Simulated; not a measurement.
Response to strain in CsPbCl3

The reference is CsPbCl3 in the cubic perovskite structure (space group Pm-3m, No. 221).

```
CELL_PARAMETERS angstrom
      5.52086     0.00000     0.00000
      0.00000     5.52086     0.00000
      0.00000     0.00000     5.52086
ATOMIC_POSITIONS crystal
  Cs 0.00000 0.00000 0.00000
  Pb 0.50000 0.50000 0.50000
  Cl 0.50000 0.00000 0.50000
  Cl 0.00000 0.50000 0.50000
  Cl 0.50000 0.50000 0.00000
```

Strains are applied to the cell and any free atomic positions relax.

Level of theory: LDA, no spin-orbit coupling.

```
isotropic strain (%)  band gap (eV)
--------------------  -------------
-3                             1.02
-2.4                              ?
-1.8                           1.24
-1.2                           1.34
-0.6                           1.44
0                              1.53
```

Task: Fit E_g = E₀ + Dε (ε in %) to the rows shown and predict the withheld row.

Result: Least squares on the printed values gives E₀ = 1.54 eV, D = 170 meV per % of strain (largest residual 0.01 eV); this predicts 1.13 eV, and the run gives 1.13 eV, in agreement.

Spin-orbit coupling, missing from the scalar runs, can matter with Pb. Stability against distortions was not tested. Many cubic perovskites are stable only at high temperature; tilts and polar distortions were not tested. This is not the structure that CsPbCl3 has at room temperature and ambient pressure.
